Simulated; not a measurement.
Consider the following.

```
CELL_PARAMETERS angstrom
      3.11354     0.00000     0.00000
      0.00000     4.40321     0.00000
      0.00000     0.00000    22.78385
ATOMIC_POSITIONS crystal
  N  0.75000 0.48578 0.32975
  Al 0.25000 0.28796 0.33813
  N  0.25000 0.99109 0.39710
  Al 0.75000 0.74506 0.39528
  N  0.75000 0.49533 0.46563
  Al 0.25000 0.24478 0.46655
  N  0.25000 0.99533 0.53437
  Al 0.75000 0.74478 0.53345
  N  0.75000 0.49109 0.60290
  Al 0.25000 0.24506 0.60472
  N  0.25000 0.98578 0.67025
  Al 0.75000 0.78796 0.66187
```

No spin polarisation.

All numbers come from PBE (PAW; 420 eV plane waves; without spin-orbit coupling). k-mesh 11×8×1 (Γ-centred); smearing 0.05 eV (Fermi–Dirac). The cell is a slab with vacuum along z.

Problem. Estimate the layer's space group (with vacuum).

Solution. Pmn2_1 (No. 31).

Problem. Predict the smallest direct gap.

Solution. 2.86 eV.

Problem. Predict the gap character.

Solution. Indirect, k = (0.455, 3/8, 0) in the run's primitive reciprocal basis → Γ.

No phonon test of stability was made. The cell was made from AlN in the zinc blende structure (space group F-43m, No. 216) by this change: a free-standing slab of 6 layers (12 atoms, 2 a layer) is cut normal to [110], with 15 Å of vacuum and the in-plane cell held at bulk. This is not the structure that AlN has at room temperature and ambient pressure.
